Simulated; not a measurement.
## A constructed model of the (110) surface of bcc Ta, a layer of Mg in place of the second plane (bottom of the slab: a bare face, its two planes held)

Calculation: PBE (plane waves to 420 eV, PAW).

Set-up: 6 atoms, 11.4 Å thick at the start; mesh 14x14x1; 0.1 eV smearing; dipole correction on; 2 atoms held, the rest relaxed; start symmetry kept, larger cells not searched; no spin, no spin-orbit, no U. It is one candidate, not shown to be the stable structure of the face.

The work function of the top face is 5.03 eV and the energy released by relaxation is 0.49 eV. The cost comes out as very roughly 6 core-minutes.
